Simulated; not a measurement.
Ni on the Mg site (Ni_Mg) in rock-salt MgO: one set of geometries, relaxed with PBE, evaluated (PAW, plane waves to 420 eV, 500 eV under r2SCAN) with PBE, r2SCAN.

Set-up: 64-site cell; 2×2×2 shifted k-points; start: the Mg site; charged states image-corrected; no Hubbard U; energies good to tenths of an eV.

```csv
quantity,PBE,r2SCAN
host gap (eV),4.46,5.34
ε(+1/0) above the VBM (eV),0.81,0.66
largest moment on one atom at charge +1 (μB),0.75,0.91
"neutral formation energy against hcp Mg, fcc Ni, ferromagnetic (eV)",4.12,3.60
largest moment on one atom at charge 0 (μB),1.55,1.65
```

PBE narrows the gap by 0.88 eV against r2SCAN, the highest level run, and puts the (+1/0) level 0.15 eV higher above the valence-band maximum.

The program is a quantum-chemistry and plane-wave code.
